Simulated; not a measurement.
# hexagonal-diamond Si (P6_3/mmc) under uniaxial stress along c

Cell and atoms are relaxed with PBEsol to each stress (compression positive); bands and masses by r2SCAN with spin-orbit coupling, rigid bands (plane waves, PAW). Strains are changes of length against the unloaded cell.

```yaml
crystal:
  lattice:
    - [3.82495, 0.00000, 0.00000]
    - [-1.91247, 3.31250, 0.00000]
    - [0.00000, 0.00000, 6.32372]
  atoms:
    - { symbol: Si, position: [0.33333, 0.66667, 0.00049] }
    - { symbol: Si, position: [0.66667, 0.33333, 0.50049] }
    - { symbol: Si, position: [0.33333, 0.66667, 0.37451] }
    - { symbol: Si, position: [0.66667, 0.33333, 0.87451] }
```

```json
[
 {"stress (GPa)": "-7.20", "strain c (%)": "3.88", "strain basal x (%)": "-0.57", "gap (eV)": "0.673", "mₑ* c": "0.182", "mₑ* basal x": "0.40", "mₕ* c": "0.64", "mₕ* basal x": "0.37"},
 {"stress (GPa)": "-3.60", "strain c (%)": "1.87", "strain basal x (%)": "-0.29", "gap (eV)": "0.667", "mₑ* c": "1.03", "mₑ* basal x": "0.20", "mₕ* c": "0.60", "mₕ* basal x": "0.37"},
 {"stress (GPa)": "-1.80", "strain c (%)": "0.92", "strain basal x (%)": "-0.15", "gap (eV)": "0.623", "mₑ* c": "1.15", "mₑ* basal x": "0.20", "mₕ* c": "0.58", "mₕ* basal x": "0.38"},
 {"stress (GPa)": "0", "strain c (%)": "0", "strain basal x (%)": "0", "gap (eV)": "0.577", "mₑ* c": "1.12", "mₑ* basal x": "0.20", "mₕ* c": "0.56", "mₕ* basal x": "0.38"},
 {"stress (GPa)": "1.80", "strain c (%)": "-0.90", "strain basal x (%)": "0.15", "gap (eV)": "0.528", "mₑ* c": "1.09", "mₑ* basal x": "0.20", "mₕ* c": "0.55", "mₕ* basal x": "0.39"},
 {"stress (GPa)": "3.60", "strain c (%)": "-1.78", "strain basal x (%)": "0.30", "gap (eV)": "0.480", "mₑ* c": "1.07", "mₑ* basal x": "0.20", "mₕ* c": "0.53", "mₕ* basal x": "0.39"}
]
```

c is the direction of the load; basal y strains as basal x. Masses are conductivity masses at 300 K in electron masses.

### Question
From the two loads next to zero, find the Young modulus and the ratio of transverse to axial strain.

### Answer
Between -1.80 and 1.80 GPa the strain along c changes by -1.82 % and that along basal x by 0.30 %. The modulus is 3.60/0.0182 = 198 GPa and the ratio of the strains 0.16 (PBEsol, atoms relaxed).

### Question
How fast does the gap move on either side of zero load?

### Answer
Under tension, (0.623 − 0.577) eV over -1.80 GPa = -26 meV/GPa, or about 5.0 eV per unit strain; under compression, (0.528 − 0.577) eV over 1.80 GPa = -27 meV/GPa, or about 5.4 eV per unit strain. The two slopes part by 1 meV/GPa; gaps are resolved to about 0.01 eV, which allows 11 meV/GPa, so these rows don't tell them apart.

Masses are those of dilute carriers in rigid bands with one relaxation time, without polarons. Third decimals of gaps are kept for the arithmetic. Every relaxation keeps the hexagonal-diamond phase (space group P6_3/mmc under this load), so a transition, a distortion that breaks the symmetry or fracture can't show.

Si (P6_3/mmc) is not the form stable at room temperature and pressure; it is a metastable, high-pressure, high- or low-temperature or hypothetical form.
